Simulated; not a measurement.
# Response to strain in AlV2C

The parent structure is AlV2C (space group P6_3/mmc, No. 194; a = 2.905 Å, c = 13.135 Å). Axes: x lies along a and z along c of the hexagonal cell.

Strains are applied to the cell and any free atomic positions relax; under biaxial strain the out-of-plane vector relaxes too.

Levels (PAW): PBE (420 eV, no SOC); r2SCAN (500 eV, no spin-orbit coupling).

The base cell above is that of PBE; each level relaxes its own structures.

Notes on the quantities. pressure: mean of the normal stresses, compression positive.

```json
[
 {"case": "biaxial strain −2.15 %, plane normal [001], relaxed out of plane", "pressure, PBE": "5.5 GPa", "pressure, r2SCAN": "6.1 GPa"},
 {"case": "biaxial strain +1.41 %, plane normal [001], relaxed out of plane", "pressure, PBE": "-3.0 GPa", "pressure, r2SCAN": "-3.3 GPa"},
 {"case": "biaxial strain +2.09 %, plane normal [001], relaxed out of plane", "pressure, PBE": "-4.3 GPa", "pressure, r2SCAN": "?"},
 {"case": "isotropic strain −2.13 %", "pressure, PBE": "12.9 GPa", "pressure, r2SCAN": "13.9 GPa"},
 {"case": "isotropic strain −1.64 %", "pressure, PBE": "9.6 GPa", "pressure, r2SCAN": "?"},
 {"case": "uniaxial strain ε_xx = −4.27 %", "pressure, PBE": "8.3 GPa", "pressure, r2SCAN": "9.0 GPa"},
 {"case": "uniaxial strain ε_xx = +5.52 %", "pressure, PBE": "-8.0 GPa", "pressure, r2SCAN": "?"},
 {"case": "strain tensor (xx, yy, zz, yz, xz, xy) = (−1.71, +1.32, +0.44, −1.15, −2.32, −0.16) %", "pressure, PBE": "0.5 GPa", "pressure, r2SCAN": "?"}
]
```

Task: Complete the table.

Result: 
- biaxial strain +2.09 %, plane normal [001], relaxed out of plane, pressure, r2SCAN: -4.7 GPa
- isotropic strain −1.64 %, pressure, r2SCAN: 10.3 GPa
- uniaxial strain ε_xx = +5.52 %, pressure, r2SCAN: -8.7 GPa
- strain tensor (xx, yy, zz, yz, xz, xy) = (−1.71, +1.32, +0.44, −1.15, −2.32, −0.16) %, pressure, r2SCAN: 0.5 GPa

The two levels differ by at most about 1.0 GPa. They put the cases in the same order.

Without a gap, meshes like the base's 18×18×4 leave anisotropic stresses uncertain by several tenths of a GPa, and small strain energies with them. No phonon test of stability was made. Seeded moments were not kept for the base. All final runs are without spin polarisation.
